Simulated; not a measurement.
The reference is CoP3 (space group Im-3, No. 204; a = 7.640 Å; non-magnetic).

Structures relaxed with Kohn–Sham DFT with the PBEsol functional, run with PAW and 420 eV plane waves, scalar-relativistic without spin-orbit coupling.

Base:

Simulated powder pattern, Cu Kα1, λ = 1.54056 Å (kinematic, ideal powder, no thermal factors, no anomalous dispersion; the 8 strongest lines at most, above 2 %, up to 2θ = 90°):

```json
[
 {"2θ (°)": "23.27", "I/Imax (%)": "86", "hkl": "(200)"},
 {"2θ (°)": "33.14", "I/Imax (%)": "58", "hkl": "(220)"},
 {"2θ (°)": "37.19", "I/Imax (%)": "96", "hkl": "(301)"},
 {"2θ (°)": "40.88", "I/Imax (%)": "29", "hkl": "(222)"},
 {"2θ (°)": "44.33", "I/Imax (%)": "24", "hkl": "(312)"},
 {"2θ (°)": "53.60", "I/Imax (%)": "100", "hkl": "(420)"},
 {"2θ (°)": "59.20", "I/Imax (%)": "60", "hkl": "(422)"},
 {"2θ (°)": "61.88", "I/Imax (%)": "31", "hkl": "(431)"}
]
```

The change: cell and atoms relaxed at a pressure of 5 GPa.

**Question.** Where do the lines fall after the change?

**Answer.** 
Simulated powder pattern, Cu Kα1, λ = 1.54056 Å (kinematic, ideal powder, no thermal factors, no anomalous dispersion; the 8 strongest lines at most, above 2 %, up to 2θ = 90°):

```json
[
 {"2θ (°)": "23.49", "d (Å)": "3.784", "I/Imax (%)": "87", "hkl": "(200)"},
 {"2θ (°)": "33.46", "d (Å)": "2.676", "I/Imax (%)": "58", "hkl": "(220)"},
 {"2θ (°)": "37.55", "d (Å)": "2.393", "I/Imax (%)": "96", "hkl": "(301)"},
 {"2θ (°)": "41.29", "d (Å)": "2.185", "I/Imax (%)": "29", "hkl": "(222)"},
 {"2θ (°)": "44.77", "d (Å)": "2.023", "I/Imax (%)": "24", "hkl": "(312)"},
 {"2θ (°)": "54.15", "d (Å)": "1.692", "I/Imax (%)": "100", "hkl": "(420)"},
 {"2θ (°)": "59.81", "d (Å)": "1.545", "I/Imax (%)": "60", "hkl": "(422)"},
 {"2θ (°)": "62.52", "d (Å)": "1.484", "I/Imax (%)": "31", "hkl": "(431)"}
]
```

The indices refer to the base's conventional cell; one index is shown for lines that coincide.

The mesh was chosen for an insulator and is coarse for the gapless case. Load acts through the strain it causes; cell and atoms are relaxed under it. Stability against distortions was not tested. No other phases were tried under pressure. Seeded moments were not kept for the base. The final runs are not spin-polarised.
